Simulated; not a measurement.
A structure of (SrTe)1/(NaI)11 rock salt (110) superlattice on SrTe off equilibrium:

```
CELL_PARAMETERS angstrom
      4.75176     0.00000     0.00000
      0.00000     6.72000     0.00000
      0.00000     0.00000    27.25437
ATOMIC_POSITIONS crystal
  Sr 0.00000 0.00000 0.00000
  Te 0.00000 0.50000 0.00000
  Na 0.50000 0.50000 0.08508
  I  0.50000 0.00000 0.08508
  Na 0.00000 0.00000 0.16806
  I  0.00000 0.50000 0.16806
  Na 0.50000 0.50000 0.25105
  I  0.50000 0.00000 0.25105
  Na 0.00000 0.00000 0.33403
  I  0.00000 0.50000 0.33403
  Na 0.50000 0.50000 0.41702
  I  0.50000 0.00000 0.41702
  Na 0.00000 0.00000 0.50000
  I  0.00000 0.50000 0.50000
  Na 0.50000 0.50000 0.58298
  I  0.50000 0.00000 0.58298
  Na 0.00000 0.00000 0.66597
  I  0.00000 0.50000 0.66597
  Na 0.50000 0.50000 0.74895
  I  0.50000 0.00000 0.74895
  Na 0.00000 0.00000 0.83194
  I  0.00000 0.50000 0.83194
  Na 0.50000 0.50000 0.91492
  I  0.50000 0.00000 0.91492
```

Level of theory: PBE (plane waves to 420 eV, PAW). Spin–orbit coupling is left out. Its k-point mesh 5×4×1, Fermi–Dirac width 0.01 eV.

What forces act on the atoms (eV/Å, in the order given), and what is the pressure?


| atom | Fx | Fy | Fz |
|---|---|---|---|
| Sr1 | 0.000 | 0.000 | 0.000 |
| Te2 | 0.000 | 0.000 | 0.000 |
| Na3 | 0.000 | 0.000 | -0.375 |
| I4 | 0.000 | 0.000 | 0.190 |
| Na5 | 0.000 | 0.000 | 0.112 |
| I6 | 0.000 | 0.000 | 0.103 |
| Na7 | 0.000 | 0.000 | -0.017 |
| I8 | 0.000 | 0.000 | -0.034 |
| Na9 | 0.000 | 0.000 | 0.006 |
| I10 | 0.000 | 0.000 | 0.011 |
| Na11 | 0.000 | 0.000 | -0.001 |
| I12 | 0.000 | 0.000 | -0.003 |
| Na13 | 0.000 | 0.000 | 0.000 |
| I14 | 0.000 | 0.000 | 0.000 |
| Na15 | 0.000 | 0.000 | 0.001 |
| I16 | 0.000 | 0.000 | 0.003 |
| Na17 | 0.000 | 0.000 | -0.006 |
| I18 | 0.000 | 0.000 | -0.011 |
| Na19 | 0.000 | 0.000 | 0.017 |
| I20 | 0.000 | 0.000 | 0.034 |
| Na21 | 0.000 | 0.000 | -0.112 |
| I22 | 0.000 | 0.000 | -0.103 |
| Na23 | 0.000 | 0.000 | 0.375 |
| I24 | 0.000 | 0.000 | -0.190 |

Pressure: -0.44 GPa.
